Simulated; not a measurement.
An input for Zr-slab alone, frozen as in the stack:

Input:
```yaml
crystal:
  lattice:
    - [3.159358738, 0.0, 0.0]
    - [-1.579679369, 2.736084927, 0.0]
    - [0.0, 0.0, 31.72]
  atoms:
    - { symbol: Zr, position: [0.666666667, 0.333333333, 0.470697205] }
    - { symbol: Zr, position: [0.0, 0.0, 0.551719852] }
    - { symbol: Zr, position: [0.666666667, 0.333333333, 0.634863525] }
    - { symbol: Zr, position: [0.0, 0.0, 0.712600188] }
  symmetry: { detect: true }
basis:
  ecutwfc: 500
  ecutrho_ratio: 4
  xc_grid: 4
kpoints:
  mp_grid: { grid: [15, 15, 1] }
hamiltonian:
  xc: r2scan
  dispersion: none
  pseudopotentials: { kind: paw }
scf:
  n_extra_bands: 15
  occupations: { method: fermi_dirac, width: 0.05 }
  convergence: { dr2_threshold: 0.000000001 }
output:
  eigenvalues: true
efield:
  axis: 3
  dipole_correction: true
```

All values below come from r2SCAN (plane waves to 500 eV, PAW). Scalar-relativistic, without spin–orbit coupling. Its k-point mesh 15×15×1, Fermi–Dirac width 0.05 eV. A dipole correction is on.

Task: Write the closing report of this run, without the band table and long remarks, to eight decimals at most.

Result: 
```
SCF converged after 16 iterations
an eigenvalue changed by more than its tolerance at an iteration that met the thresholds in force, so the SCF went on 2 times, its first undamped step at …
Free energy (F): -16778.067528 eV
Harris-Foulkes:  -16778.067528 eV  (|F-HF|=2.55e-10)
Internal energy: -16778.014686 eV  (E = F + TS)
E sigma→0 (E₀):  -16778.041107 eV
Entropy (-TS):   -0.052843 eV (-13.211 meV/atom)
Fermi energy:    1.979193 eV
Dipole field:    D = 0.000177 V/Å  (p = 0.000268 e·Å, saw-weighted, corrected)
Work function:   Φ+ = 4.3055 eV   Φ− = 4.3111 eV
Levels:          The Fermi level and band energies are counted from a zero that moves with the ramp; work functions are not
--- Per-component energies (eV) ---
  E_band       = -1000.014603
  E_kinetic    = 1327.615308
  E_local      = -61878.895741  (includes V_loc(G=0)·N_el)
  E_nonlocal   = 322.230688
  E_hartree    = 30172.124310
  E_xc         = -619.351397
  E_vxc        = -840.192380  (∫ρ·V_xc dr)
  E_paw        = -11884.753025  (= ΣΔE_a)
  E_vpaw       = -325.108968  (= ΣTr[D̂ρ^β])
  E_aug_tail   = 0.000037  (compensation charges beyond the density's cutoff)
  E_vtau       = 50.090345  (kinetic-family band-sum trace: ∫τ·v_τ [+ j·A + Jᵃ·Aᵃ] dr)
  E_efield     = 0.000000  (sawtooth field / dipole correction)
  E_vefield    = -0.000221  (∫n·V_field dr)
  E_ewald      = 25783.674102
  E_core_change = -0.658967  (= ΣΔE_core)
  E_smearing   = -0.052843  (= −TS)
  E_closure    = 0.000000  (closes the sum)
  Σ components = -16778.067528   (vs F -16778.067528, Δ=0.00e0)
```

Cost: roughly 60 core-seconds.
